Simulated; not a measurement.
**Worked sum: formation energy of MgSe (wurtzite, P6₃mc) from the elements**

Consider the formation energy of MgSe (wurtzite, P6₃mc) from the elements. Reaction: Se (P3₁21) + Mg (hcp) → MgSe (wurtzite). A negative value means that the right-hand side lies lower. The value is per atom of the solid.

MgSe (wurtzite, P6₃mc), 4 atoms in the cell, strained: lattice held at the given values; this is a cell whose start was taken from, or built on, an entry of a structure database, and that this text hasn't matched to a measured one. Conventional cell: a = b = 4.2215 Å, c = 6.8167 Å, α = β = 90.00°, γ = 120.00°.

Setting: static, neutral cells (PAW) whose structures rest at the PBE+D3(BJ) level. The program runs with its default PAW set. Other levels take these structures. The lattices are those relaxed with PBE+D3(BJ) or held as stated, so at other levels the solids can be strained, which adds to the spread. A dispersion term (D3(BJ), or D4 for r2SCAN) was computed beside these levels and is taken off wherever the name lacks it. The PAW files were made for PBE and serve at the other functionals too. Space groups of crystals are read within 0.01 Å.

Total energies of the cells in eV, at zero smearing width. They compare only within one column; the weights balance every element.

```tsv
cell	atoms	weight	r2SCAN	LDA
MgSe (wurtzite)	4	+3/2	-14814.95745	-14574.67219
Se (P3₁21)	3	−1	-16434.25153	-16149.75143
Mg (hcp)	2	−3/2	-3852.80478	-3803.20682
```

r2SCAN: 3/2 × (-14814.95745) − (-16434.25153) − 3/2 × (-3852.80478) = -8.977 eV; dividing by 6 atoms gives -1.50 eV/atom.

LDA: 3/2 × (-14574.67219) − (-16149.75143) − 3/2 × (-3803.20682) = -7.447 eV; dividing by 6 atoms gives -1.24 eV/atom.

What follows from the r2SCAN value: A formula unit of MgSe has 2 atoms, so it forms with -1.4962 × 2 = -2.992 eV, or -288.7 kJ/mol at 96.485 kJ/mol per eV.
